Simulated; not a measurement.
Results of PBE-D3(BJ) (plane waves, PAW) for A15 Cr3Si.

Total energies, extrapolated to zero smearing (they compare only within this program, potentials and cutoff):

Magnetic elements are taken in their magnetic phases.

| system | energy (eV/atom) |
|---|---|
| A15 Cr3Si, relaxed | -2693.1229 |
| antiferromagnetic bcc Cr | -3378.2462 |
| diamond-structure Si | -636.1219 |

Problem. Work out the enthalpy of formation per atom.

Solution. ΔH_f ≈ ΔE = -2693.1229 − [3 × (-3378.2462) + 1 × (-636.1219)]/4 = -0.408 eV/atom (0 K, no vibrations). The reference value is -0.282 ± 0.01 eV/atom (measured, 298 K, copied from a table, unchecked, not corrected to a static lattice; as tabulated in Wang et al. (2021), doi:10.1038/s41598-021-94550-5), a difference of -0.126 eV/atom.

The PAW data were made under PBE.
